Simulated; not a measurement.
The reference is PtS2 in the CdI2 type structure (space group P-3m1, No. 164; a = 3.560 Å, c = 4.382 Å; layered; relaxed with 0.1 eV smearing). Axes: x lies along a and z along c of the hexagonal cell.

Computed with PBEsol-D3(BJ) (plane waves to 420 eV, PAW, scalar-relativistic without spin-orbit coupling).

Strains are applied to the cell and any free atomic positions relax; under biaxial strain the out-of-plane vector relaxes too.

One change was made to it. Results:

| quantity | base | after |
|---|---|---|
| band gap | zero | zero |
| pressure (mean of the normal stresses, compression positive) | 0.0 GPa | 1.0 GPa |

Q: Name the change that was made.
A. biaxial strain −1.41 %, plane normal [001], relaxed out of plane
B. isotropic strain +0.46 %
C. isotropic strain −0.31 %
D. uniaxial strain ε_zz = +4.35 %

A: C, isotropic strain −0.31 %. For comparison, the pressure in the other runs: uniaxial strain ε_zz = +4.35 % gives -2.0 GPa; isotropic strain +0.46 % gives -1.4 GPa; biaxial strain −1.41 %, plane normal [001], relaxed out of plane gives 2.8 GPa.

With Pt present, leaving out spin-orbit coupling can change the band edges. Stability against distortions was not tested. The final runs are not spin-polarised. This level binds the layers far too closely: the measured c of PtS2 is much longer, and the real bulk crystal is a semiconductor. The zero gap and the pressures here belong to the collapsed cell.

The program is a code for electronic structure.
